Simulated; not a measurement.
Base system: CdS in the wurtzite structure (space group P6_3mc, No. 186; a = 4.164 Å, c = 6.766 Å).

Calculations: Kohn–Sham DFT with the r2SCAN functional, run with PAW and 500 eV plane waves, no spin-orbit coupling.

One change was made to it. Results:

| quantity | base | after |
|---|---|---|
| band gap | 1.63 eV | zero |
| volume per atom | 25.40 Å³ | 17.24 Å³ |

Question: Which of these changes matches the shifts?
A) S → Si
B) S → Pd
C) Cd → Cu

Answer: C, Cd → Cu. For comparison, the volume per atom in the other runs: S → Si gives 24.94 Å³; S → Pd gives 24.20 Å³.

Stability against distortions was not tested. As relaxed here, CuS, CdSi and CdPd are hypothetical phases, not in the database extracts checked. All final runs are without spin polarisation. CdSi (to P6_3/mmc) and CdPd (to P6_3/mmc) changed shape or symmetry markedly on relaxing and may have left the parent's structure type.
